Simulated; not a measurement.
Results of Hartree–Fock (PAW) for antifluorite Na₂O.

Settings: plane-wave cutoff 460 eV, 8×8×8 k mesh, Fermi–Dirac smearing 0.01 eV, scalar-relativistic PAW data made under PBE.

Computed at the level's own relaxed cell.

```xyz
3
Lattice="0.0000 2.7430 2.7430 2.7430 0.0000 2.7430 2.7430 2.7430 0.0000" Properties=species:S:1:pos:R:3 pbc="T T T"
Na     1.3715     1.3715     1.3715
Na     4.1145     4.1145     4.1145
O      0.0000     0.0000     0.0000
```

Problem. List the 5 lowest band energies at Γ above −25 eV (eV, relative to the valence band maximum), grouping those that round alike.

Solution. At Γ: -20.22, 0.00 (×3), 11.32.

Note: the run warned that its exchange threshold was loose for the stress.
